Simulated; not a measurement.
GaP under load (space group I-4m2), PBEsol with spin-orbit coupling, rigid bands. Condition of this run: biaxial stress xx = yy = -2 GPa (compression positive) (the target of the relaxation). Band gap 1.21 eV, N_c = 1.22e19 cm⁻³ and N_v = 5.58e18 cm⁻³ at 300 K, conductivity masses along z (a = (0.00, 2.76, 2.68) Å; b = (2.76, 0.00, 2.68) Å; c = (2.76, 2.76, 0.00) Å) of 1.08 mₑ (electrons) and 0.280 mₑ (holes). Take k_BT = 0.02585 eV.

**Question.** A film of it is 3 nm thick, with its normal along the direction named. Estimate the confinement energies in an infinite well.

**Answer.** ħ²π²/(2m t²) = 0.376 eV·nm²/(m/mₑ × t²) gives 38.7 meV for electrons and 149 meV for holes, so the gap would widen to about 1.40 eV. Finite barriers and nonparabolic bands lower this, and with several valleys or bands the heaviest mass along the normal sets the lowest level, not this average.

**Question.** What thermal injection velocity √(2k_BT/πm) limits a ballistic channel along the direction named?

**Answer.** 5.18e6 cm/s for electrons and 1.02e7 cm/s for holes, a ratio of √(m_h/m_e) = 0.509, for dilute carriers.

**Question.** Find the intrinsic carrier density and the intrinsic Fermi level.

**Answer.** n_i = √(N_c N_v) exp(−E_g/2k_BT) = 8.25e18 × exp(−23.40) = 5.7e8 cm⁻³. The level lies (k_BT/2) ln(N_v/N_c) = -10 meV from mid-gap (positive towards the conduction band). Each 0.1 eV added to the gap lowers n_i by a factor of 6.9.

Rigid bands with the computed gap, which PBEsol puts far too low for GaP, so the real intrinsic density is lower by many orders of magnitude; masses take one relaxation time for all states.
